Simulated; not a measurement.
Formation energy of the localised charge states of Hf on the Al site + N vacancy (Hf_Al+V_N) in wurtzite AlN (start: the Al site; N 1.91 Å away, along c; 96-site cell, 2×2×2 shifted sampling) against the Fermi level, Al-rich (Δμ(Al) = 0.00 eV, Δμ(N) = -2.74 eV, Δμ(Hf) = -0.58 eV, bounded by rock-salt HfN; only phases computed here count, gases as isolated molecules at 0 K). Computed with PBE, PAW (plane waves to 420 eV).

Charges with a result: +2, +1, 0, −1. Others weren't obtained, and one of them could lie lower, also by skipping a charge.

Cell and caveats: 96-site cell; 2×2×2 shifted k-points; host gap 4.03 eV; charged states image-corrected; no spin–orbit coupling; corrections reach 1.4 eV, so highly charged states may be off by several tenths; flagged in the runs: a host whose relaxation on this sampling wasn't shown to rest, a strain field that reaches the edge of the cell.

```json
[
 {"E_F − E_VBM (eV)": "0.00", "q = +2": "-0.38", "q = +1": "1.57", "q = 0": "4.03", "q = −1": "7.44"},
 {"E_F − E_VBM (eV)": "0.50", "q = +2": "0.62", "q = +1": "2.07", "q = 0": "4.03", "q = −1": "6.94"},
 {"E_F − E_VBM (eV)": "1.01", "q = +2": "1.63", "q = +1": "2.58", "q = 0": "4.03", "q = −1": "6.43"},
 {"E_F − E_VBM (eV)": "1.51", "q = +2": "2.64", "q = +1": "3.08", "q = 0": "4.03", "q = −1": "5.93"},
 {"E_F − E_VBM (eV)": "2.02", "q = +2": "3.65", "q = +1": "3.59", "q = 0": "4.03", "q = −1": "5.42"},
 {"E_F − E_VBM (eV)": "2.52", "q = +2": "4.66", "q = +1": "4.09", "q = 0": "4.03", "q = −1": "4.92"},
 {"E_F − E_VBM (eV)": "3.03", "q = +2": "5.67", "q = +1": "4.59", "q = 0": "4.03", "q = −1": "4.41"},
 {"E_F − E_VBM (eV)": "3.53", "q = +2": "6.68", "q = +1": "5.10", "q = 0": "4.03", "q = −1": "3.91"},
 {"E_F − E_VBM (eV)": "4.03", "q = +2": "7.68", "q = +1": "5.60", "q = 0": "4.03", "q = −1": "3.41"}
]
```

Crossings of the lowest lines: (+2/+1) at 1.95 eV; (+1/0) at 2.46 eV; (0/−1) at 3.41 eV.
